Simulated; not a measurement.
An input for C/BN (001) superlattice on BN, mixed-anion interfaces in a 1x2 pattern:

Input:
```yaml
crystal:
  lattice:
    - [2.5630414, 0.0, 0.0]
    - [0.0, 5.126082799, 0.0]
    - [0.0, 0.0, 21.442658783]
  atoms:
    - { symbol: N, position: [0.5, 0.0, 1.0] }
    - { symbol: C, position: [0.5, 0.5, 0.0] }
    - { symbol: C, position: [0.5, 0.25, 0.0410729] }
    - { symbol: C, position: [0.5, 0.75, 0.0410729] }
    - { symbol: C, position: [0.0, 0.25, 0.0821459] }
    - { symbol: C, position: [0.0, 0.75, 0.0821459] }
    - { symbol: C, position: [0.0, 0.0, 0.1232188] }
    - { symbol: C, position: [0.0, 0.5, 0.1232188] }
    - { symbol: C, position: [0.5, 0.0, 0.1642917] }
    - { symbol: C, position: [0.5, 0.5, 0.1642917] }
    - { symbol: C, position: [0.5, 0.25, 0.2053646] }
    - { symbol: C, position: [0.5, 0.75, 0.2053646] }
    - { symbol: C, position: [0.0, 0.25, 0.2464376] }
    - { symbol: C, position: [0.0, 0.75, 0.2464376] }
    - { symbol: C, position: [0.0, 0.0, 0.2875105] }
    - { symbol: C, position: [0.0, 0.5, 0.2875105] }
    - { symbol: C, position: [0.5, 0.0, 0.3285834] }
    - { symbol: C, position: [0.5, 0.5, 0.3285834] }
    - { symbol: C, position: [0.5, 0.25, 0.3696563] }
    - { symbol: C, position: [0.5, 0.75, 0.3696563] }
    - { symbol: C, position: [0.0, 0.25, 0.4107293] }
    - { symbol: C, position: [0.0, 0.75, 0.4107293] }
    - { symbol: C, position: [0.0, 0.0, 0.4518022] }
    - { symbol: C, position: [0.0, 0.5, 0.4518022] }
    - { symbol: N, position: [0.5, 0.0, 0.4928751] }
    - { symbol: C, position: [0.5, 0.5, 0.4928751] }
    - { symbol: B, position: [0.5, 0.25, 0.5351355] }
    - { symbol: B, position: [0.5, 0.75, 0.5351355] }
    - { symbol: N, position: [0.0, 0.25, 0.5773959] }
    - { symbol: N, position: [0.0, 0.75, 0.5773959] }
    - { symbol: B, position: [0.0, 0.0, 0.6196563] }
    - { symbol: B, position: [0.0, 0.5, 0.6196563] }
    - { symbol: N, position: [0.5, 0.0, 0.6619167] }
    - { symbol: N, position: [0.5, 0.5, 0.6619167] }
    - { symbol: B, position: [0.5, 0.25, 0.7041771] }
    - { symbol: B, position: [0.5, 0.75, 0.7041771] }
    - { symbol: N, position: [0.0, 0.25, 0.7464376] }
    - { symbol: N, position: [0.0, 0.75, 0.7464376] }
    - { symbol: B, position: [0.0, 0.0, 0.788698] }
    - { symbol: B, position: [0.0, 0.5, 0.788698] }
    - { symbol: N, position: [0.5, 0.0, 0.8309584] }
    - { symbol: N, position: [0.5, 0.5, 0.8309584] }
    - { symbol: B, position: [0.5, 0.25, 0.8732188] }
    - { symbol: B, position: [0.5, 0.75, 0.8732188] }
    - { symbol: N, position: [0.0, 0.25, 0.9154792] }
    - { symbol: N, position: [0.0, 0.75, 0.9154792] }
    - { symbol: B, position: [0.0, 0.0, 0.9577396] }
    - { symbol: B, position: [0.0, 0.5, 0.9577396] }
basis:
  ecutwfc: 420
  ecutrho_ratio: 4
  xc_grid: 2
kpoints:
  mp_grid: { grid: [9, 5, 1] }
hamiltonian:
  xc: pbe
  dispersion: none
  pseudopotentials: { kind: paw }
scf:
  n_extra_bands: 16
  occupations: { method: fermi_dirac, width: 0.01 }
output:
  forces: true
  stress: true
  eigenstates:
    kpoints:
      - [0, 0, 0]
      - [0, 0, 0.5]
      - [0.5, 0.5, 0]
    e_range: [-4.0, 6.0]
    localisation: true
relax:
  f_tol: 0.025
  max_steps: 80
  cell: { fix: [a, b, angles], stress_tol: 0.1 }
```

The numbers are results of PBE (plane waves to 420 eV, PAW), not measurements. Spin–orbit coupling is left out. Its k-point mesh 9×5×1, Fermi–Dirac width 0.01 eV.

Problem. Write the closing report of this run, without the band table and long remarks, to eight decimals at most.

Solution. 
```
SCF converged after 3 iterations
Free energy (F): -12522.446095 eV
Harris-Foulkes:  -12522.446095 eV  (|F-HF|=7.19e-10)
Internal energy: -12522.446095 eV  (E = F + TS)
E sigma→0 (E₀):  -12522.446095 eV
Fermi energy:    14.248748 eV
--- Per-component energies (eV) ---
  E_band       = 683.072683
  E_kinetic    = 4408.916926
  E_local      = -3655.179505  (includes V_loc(G=0)·N_el)
  E_nonlocal   = 1314.786965
  E_hartree    = 937.152597
  E_xc         = -2281.902533
  E_vxc        = -2834.833787  (∫ρ·V_xc dr)
  E_paw        = -4855.214652  (= ΣΔE_a)
  E_vpaw       = -424.925134  (= ΣTr[D̂ρ^β])
  E_aug_tail   = 0.001412  (compensation charges beyond the density's cutoff)
  E_ewald      = -8391.007306
  E_smearing   = 0.000000  (= −TS)
  E_closure    = 0.000000  (closes the sum)
  Σ components = -12522.446095   (vs F -12522.446095, Δ=0.00e0)
--- Forces (eV/Å), atoms counted from 1 ---
  atom   1  N      0.00000000     0.00000000     0.00186298
  atom   2  C     0.00000000    0.00000000    -0.00065726
  atom   3  C     0.00000000     0.00046397    -0.00085381
  atom   4  C      0.00000000    -0.00046397    -0.00085381
  atom   5  C     0.00000000    -0.00054091    -0.00078766
  atom   6  C      0.00000000     0.00054091    -0.00078766
  atom   7  C      0.00000000     0.00000000     0.00158819
  atom   8  C      0.00000000     0.00000000     0.00102612
  atom   9  C      0.00000000     0.00000000     0.00028218
  atom  10  C     0.00000000    0.00000000    -0.00013737
  atom  11  C      0.00000000    -0.00020933    -0.00018707
  atom  12  C     0.00000000     0.00020933    -0.00018707
  atom  13  C      0.00000000     0.00051248    -0.00036159
  atom  14  C     0.00000000    -0.00051248    -0.00036159
  atom  15  C      0.00000000     0.00000000     0.00045697
  atom  16  C      0.00000000     0.00000000     0.00043409
  atom  17  C     0.00000000    0.00000000    -0.00021201
  atom  18  C     0.00000000    0.00000000    -0.00006258
  atom  19  C      0.00000000    -0.00036429    -0.00019827
  atom  20  C     0.00000000     0.00036429    -0.00019827
  atom  21  C     0.00000000     0.00033226    -0.00031782
  atom  22  C      0.00000000    -0.00033226    -0.00031782
  atom  23  C      0.00000000     0.00000000     0.00050417
  atom  24  C      0.00000000     0.00000000     0.00131095
  atom  25  N     0.00000000    0.00000000    -0.00142660
  atom  26  C      0.00000000     0.00000000     0.00070498
  atom  27  B      0.00000000     0.00122544    -0.00076013
  atom  28  B     0.00000000    -0.00122544    -0.00076013
  atom  29  N     0.00000000    -0.00044670    -0.00066599
  atom  30  N      0.00000000     0.00044670    -0.00066599
  atom  31  B     0.00000000    0.00000000    -0.00018892
  atom  32  B      0.00000000     0.00000000     0.00065899
  atom  33  N      0.00000000     0.00000000     0.00094142
  atom  34  N     0.00000000    0.00000000    -0.00177172
  atom  35  B      0.00000000    -0.00057581     0.00017835
  atom  36  B     0.00000000     0.00057581     0.00017835
  atom  37  N      0.00000000    -0.00015977    -0.00040047
  atom  38  N     0.00000000     0.00015977    -0.00040047
  atom  39  B      0.00000000     0.00000000     0.00021528
  atom  40  B      0.00000000     0.00000000     0.00048212
  atom  41  N     0.00000000    0.00000000    -0.00048155
  atom  42  N      0.00000000     0.00000000     0.00038782
  atom  43  B      0.00000000    -0.00001214     0.00038950
  atom  44  B     0.00000000     0.00001214     0.00038950
  atom  45  N      0.00000000    -0.00083799     0.00023455
  atom  46  N     0.00000000     0.00083799     0.00023455
  atom  47  B      0.00000000     0.00000000     0.00049749
  atom  48  B      0.00000000     0.00000000     0.00104873
  max |Σ_I F_I| component: 3.67e-6 eV/Å
--- Stress (GPa, compression-positive) ---
       -6.910618      0.000000      0.000000
       0.000000      -6.904404      0.000000
       0.000000      0.000000       0.005725
  P = ⅓ Tr σ = -4.6031 GPa (-46.031 kbar)
--- Relaxed structure (5 steps of the walk, 5 accepted, 2 SCFs on fresh bases) ---
  F+E_penalty+E_count = -12522.44609543 eV   max|allowed force component| = 1.863e-3 eV/Å   (the final SCF, on the basis selected at the relaxed cell)
  cell:  # Å, volume = 283.7580 Å³
    - [2.5630414, 0.0, 0.0]
    - [0.0, 5.12608280, 0.0]
    - [0.0, 0.0, 21.59767021]
  atoms:
    - { symbol: N, position: [0.5, 0.0, 0.99968440] }
    - { symbol: C, position: [0.5, 0.5, -0.00063242] }
    - { symbol: C, position: [0.5, 0.25198930, 0.04062959] }
    - { symbol: C, position: [0.5, 0.74801070, 0.04062959] }
    - { symbol: C, position: [0.0, 0.24695066, 0.08158494] }
    - { symbol: C, position: [0.0, 0.75304934, 0.08158494] }
    - { symbol: C, position: [0.0, 0.0, 0.12322791] }
    - { symbol: C, position: [0.0, 0.5, 0.12241553] }
    - { symbol: C, position: [0.5, 0.0, 0.16430354] }
    - { symbol: C, position: [0.5, 0.5, 0.16375677] }
    - { symbol: C, position: [0.5, 0.25039271, 0.20522753] }
    - { symbol: C, position: [0.5, 0.74960729, 0.20522753] }
    - { symbol: C, position: [0.0, 0.25046000, 0.24642777] }
    - { symbol: C, position: [0.0, 0.74954000, 0.24642777] }
    - { symbol: C, position: [0.0, 0.0, 0.28743317] }
    - { symbol: C, position: [0.0, 0.5, 0.28782107] }
    - { symbol: C, position: [0.5, 0.0, 0.32855726] }
    - { symbol: C, position: [0.5, 0.5, 0.32909441] }
    - { symbol: C, position: [0.5, 0.24833529, 0.37002821] }
    - { symbol: C, position: [0.5, 0.75166471, 0.37002821] }
    - { symbol: C, position: [0.0, 0.25066528, 0.41127547] }
    - { symbol: C, position: [0.0, 0.74933472, 0.41127547] }
    - { symbol: C, position: [0.0, 0.0, 0.45193514] }
    - { symbol: C, position: [0.0, 0.5, 0.45248945] }
    - { symbol: N, position: [0.5, 0.0, 0.49375810] }
    - { symbol: C, position: [0.5, 0.5, 0.49270498] }
    - { symbol: B, position: [0.5, 0.25441984, 0.53692931] }
    - { symbol: B, position: [0.5, 0.74558016, 0.53692931] }
    - { symbol: N, position: [0.0, 0.24689933, 0.57864006] }
    - { symbol: N, position: [0.0, 0.75310067, 0.57864006] }
    - { symbol: B, position: [0.0, 0.0, 0.62094061] }
    - { symbol: B, position: [0.0, 0.5, 0.62023877] }
    - { symbol: N, position: [0.5, 0.0, 0.66285892] }
    - { symbol: N, position: [0.5, 0.5, 0.66222004] }
    - { symbol: B, position: [0.5, 0.25030929, 0.70450511] }
    - { symbol: B, position: [0.5, 0.74969071, 0.70450511] }
    - { symbol: N, position: [0.0, 0.25063459, 0.74645529] }
    - { symbol: N, position: [0.0, 0.74936541, 0.74645529] }
    - { symbol: B, position: [0.0, 0.0, 0.78819370] }
    - { symbol: B, position: [0.0, 0.5, 0.78863692] }
    - { symbol: N, position: [0.5, 0.0, 0.82997617] }
    - { symbol: N, position: [0.5, 0.5, 0.83076636] }
    - { symbol: B, position: [0.5, 0.24846995, 0.87233248] }
    - { symbol: B, position: [0.5, 0.75153005, 0.87233248] }
    - { symbol: N, position: [0.0, 0.24719353, 0.91426154] }
    - { symbol: N, position: [0.0, 0.75280647, 0.91426154] }
    - { symbol: B, position: [0.0, 0.0, 0.95530293] }
    - { symbol: B, position: [0.0, 0.5, 0.95672447] }
```

Cost: around 6 core-minutes (rough).
